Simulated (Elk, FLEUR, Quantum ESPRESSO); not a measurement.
One structure in several programs: SmSbPd (P6_3/mmc, 6 atoms in the cell)

Self-consistent single point.

```
SmSbPd
1.0
    4.59708     0.00000     0.00000
   -2.29854     3.98119     0.00000
    0.00000     0.00000     7.84878
Sm Sb Pd
2 2 2
Direct
  0.00000   0.00000   0.00000
  0.00000   0.00000   0.50000
  0.66667   0.33333   0.25000
  0.33333   0.66667   0.75000
  0.66667   0.33333   0.75000
  0.33333   0.66667   0.25000
```
Moments meant for the start (each program seeds them in its own way; μB, in the order of the atoms Sm Sm Sb Sb Pd Pd): 5.0 5.0 0.0 0.0 0.0 0.0.

All programs got the same cell, k-point mesh and kind of occupations, and the same starting moments (in FLEUR's words: jspins = 2; fermiSmearingEnergy = 0.00183747 Htr; mesh (inpgen div1-3) = 5 5 3); potentials, basis and cutoffs are each program's usual ones.

```json
[
 {"code": "FLEUR", "model": "LDA (Perdew-Zunger), all-electron FLAPW (FLEUR), scalar-relativistic valence", "size of the net moment (μB/atom)": "1.77", "cutoff": "Kmax 4.3 1/bohr"},
 {"code": "Quantum ESPRESSO", "model": "LDA (PZ), SSSP 1.1.2 efficiency (PBE) pseudopotentials", "size of the net moment (μB/atom)": "1.75", "cutoff": "60 Ry"},
 {"code": "Elk", "model": "LDA (PW92), all-electron FP-LAPW, Elk's shipped species files, APW+lo basis with extra local orbitals", "size of the net moment (μB/atom)": "1.79", "cutoff": "rgkmax 8"}
]
```

The spread over the programs that give each value: size of the net moment within 0.05 μB/atom.

The starting cell comes from a database of computed structures (which also holds hypothetical and non-ambient phases and stackings), without a prior relaxation at this level. On FLEUR's run: Spin-orbit coupling is off. The magnetic order is the one reached from the typed start; others were not searched systematically. With U or open f shells several self-consistent states can exist. The f electrons are in the valence without U or exact exchange, which can misplace them near the Fermi level. Spin-orbit terms, which matter for f shells, are left out. Values depend on the basis (sphere radii, cutoffs, local orbitals), which need not be converged.

### Question
Why do the programs differ, and what cannot be compared?

### Answer
Differences of this kind can come from the potentials (Quantum ESPRESSO ran LDA on potentials made for PBE, which is not consistent) and from what each basis and cutoff leave unconverged. The valence holds different numbers of electrons (FLEUR 94, Quantum ESPRESSO 98). The zero of total energies and Fermi levels follows the potentials and each program's conventions, so they are not compared here. FLEUR and Elk treat all electrons, but the usual bases taken here (sphere radii, linearisation, local orbitals, empty states) were not tested for convergence, so the values are no reference for the others. The same LDA comes in different parametrisations, which differ slightly. Site moments depend on each program's spheres or projections; the total moment of the cell does not.

Left out of this page: unnamed code (with a known weakness of the program); GPAW (stopped by limits of time or memory).
